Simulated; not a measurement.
Given:

```
CELL_PARAMETERS angstrom
      0.00000     2.86650     2.79484
      2.86650     0.00000     2.79484
      2.86650     2.86650     0.00000
ATOMIC_POSITIONS crystal
  Zn 0.00000 0.00000 0.00000
  Se 0.25000 0.25000 0.25000
```

No spin polarisation.

Computed with PBE, without spin-orbit coupling. Γ-centred 10×10×10 mesh, Fermi–Dirac width 0.05 eV.

Q: Predict the gap character and space group.

A: Gap character: direct at Γ
Space group: I-4m2 (No. 119)

The cells carry an imposed strain or load. Stability against distortions was not tested. The cell was made from ZnSe in the zinc blende structure (space group F-43m, No. 216) by this change: uniaxial strain ε_zz = −2.50 %.
